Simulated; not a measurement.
Starting geometry of a relaxation of a model of amorphous Si30N40Al, as a machine-learned potential (CHGNet) left it. It is a model cell: composition and starting density were chosen by hand, and all elements were melted together. Formal charges leave 3 electrons over.

```
AlN40Si30
1.0
    9.27363     0.00000     0.00000
    0.00000     9.27363     0.00000
    0.00000     0.00000     9.27363
Si N Al
30 40 1
Cartesian
  2.88918   8.66579   4.58796
  5.08675   0.31019   6.26897
  7.61435   0.49351   2.08875
  3.84814   0.35054   8.97253
  3.67804   4.71333   4.15924
  6.19317   7.92219   4.37439
  9.14209   4.80047   3.23646
  7.13062   3.68400   1.36404
  7.58167   4.28667   7.72694
  8.52880   8.13191   9.07250
  4.71647   5.49760   1.38607
  6.26358   4.74240   3.93595
  5.85372   2.72135   5.84290
  4.28230   7.24509   8.36049
  0.69754   1.51089   3.91534
  3.68376   1.97668   3.89718
  1.47181   6.65741   4.86980
  5.64540   5.42527   6.35753
  2.16178   4.06537   1.70599
  0.45598   3.95136   8.61621
  1.64423   8.58420   7.54912
  7.90275   6.55866   5.63894
  8.12706   0.28113   6.30835
  4.78535   3.51458   8.57017
  1.71356   6.28902   0.40777
  8.72749   2.97732   5.42703
  2.72616   5.12451   7.04925
  5.81873   8.27022   1.27240
  2.57888   2.37145   8.56964
  0.98149   8.33405   2.31497
  6.60856   1.11634   6.49292
  4.22050   2.05039   9.27040
  2.03354   7.57638   3.44498
  9.13709   8.79997   7.64056
  0.93995   5.19860   1.97891
  6.61079   8.45654   2.81614
  7.28142   8.99076   0.52228
  4.41609   9.26399   1.29977
  6.39709   6.23382   4.84593
  5.31320   6.84549   0.47671
  7.49149   4.76141   2.67189
  2.48926   5.33174   5.28826
  0.44372   7.55909   0.90514
  7.30871   5.88414   7.13243
  8.15385   4.08046   0.04813
  0.36604   3.24766   3.94447
  8.98736   3.52559   7.04202
  3.05285   3.43033   3.12880
  5.53159   4.10654   0.76198
  4.28254   6.01317   7.20792
  0.00255   0.44526   2.66690
  4.78181   8.79880   7.77379
  7.61418   8.22091   5.38858
  2.33877   0.92865   3.97690
  7.14217   3.40985   4.93079
  2.59854   7.59236   8.75025
  6.86947   2.03404   1.91455
  1.29440   5.41847   8.16137
  4.39656   1.78262   5.50670
  9.16038   1.29346   5.41565
  6.00216   3.67412   7.37918
  3.12336   5.24459   0.85962
  2.35545   0.77791   8.08773
  4.79971   5.52834   3.07672
  4.95310   4.25518   5.19594
  9.18928   5.95402   4.65459
  3.27948   3.60440   7.61677
  1.45155   2.96240   0.42431
  4.62753   8.47256   4.92557
  1.91929   8.03906   5.91412
  4.97572   1.77926   1.72729
```

The numbers are results of PBE, scalar-relativistic without spin-orbit coupling (plane waves to 420 eV, PAW), not measurements. Sampling: the zone centre alone; Fermi-Dirac width 0.02 eV; collinear spin, started from a total moment of 1 μB (at the end a net moment of 1.0 μB). The cell may change its volume, not its shape.

Neighbours within Si-Si 2.60 Å, Si-N 2.18 Å, Si-Al 2.55 Å, N-N 1.70 Å, N-Al 2.30 Å, Al-Al 2.66 Å count as bonded. Two cations that share two anions don't count as bonded, nor two that share one unless they lie closer than Si-Si 2.38 Å, Si-Al 2.48 Å, Al-Al 2.59 Å.

**Question.** What does the relaxation do?

**Answer.** The energy falls by 21 meV/atom in 16 steps, and the largest force component goes from 1.64 to 0.007 eV/Å. Self-consistency was reached. The volume changes by +4.0 %, to 829.1 Å³ (the energy change holds a step of up to some meV/atom where a fresh plane-wave basis is taken at the new cell). Stress components of up to 4.5 GPa stay. Mean coordination at one set of cut-offs (metal atoms count anions alone where O, N, F or Cl are present): Si 4.07 to 4.03, N 3.10 to 3.08, Al 3.00 to 3.00. A later run seeded with moments kept them.

**Question.** Which 6 atoms move most, and how (Å, apart from the cell's own change and a common shift)?

**Answer.** 
```tsv
atom	dx	dy	dz
Si25	0.14	0.13	-0.18
N62	-0.10	0.17	0.14
N35	-0.16	-0.14	0.11
N43	0.22	0.02	0.00
N56	0.09	0.03	-0.16
Si10	0.03	-0.18	-0.01
```
